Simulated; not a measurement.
# PBE against PBEsol: SiO2, Si → Te

Take SiO$_{2}$ (space group P4_12_12, No. 92; a = 5.083 Å, c = 7.098 Å) as the base.

(Cell as relaxed with PBE.)

Levels (PAW, earlier PAW set): PBE (420 eV, scalar-relativistic without spin-orbit coupling); PBEsol (420 eV, no spin-orbit coupling).

Each level relaxes its own structure.

| base | PBE | PBEsol |
|---|---|---|
| volume per atom | 15.28 Å³ | 14.78 Å³ |
| lattice parameter a | 5.083 Å | 5.029 Å |
| band gap | 5.52 eV | 5.57 eV |

One thing is altered: every Si is replaced by Te; the structure is relaxed again.

```csv
quantity,PBE,PBEsol
lattice parameter a,4.998 Å,[?]
shift of the gap caused by the change,-2.67 eV,[?]
```

### Question
What does PBEsol give?

### Answer

- lattice parameter a, PBEsol: 4.837 Å
- shift of the gap caused by the change, PBEsol: -2.69 eV

PBE's lattice parameter a lies 0.161 Å above PBEsol's (3.3 %); PBE's shift of the gap caused by the change lies 0.02 eV above PBEsol's. Neither level is exact; PBEsol is the comparison here, not a measurement.

Spin-orbit coupling, missing from the scalar runs, can matter with Te. Whether these cells are dynamically stable was not tested.
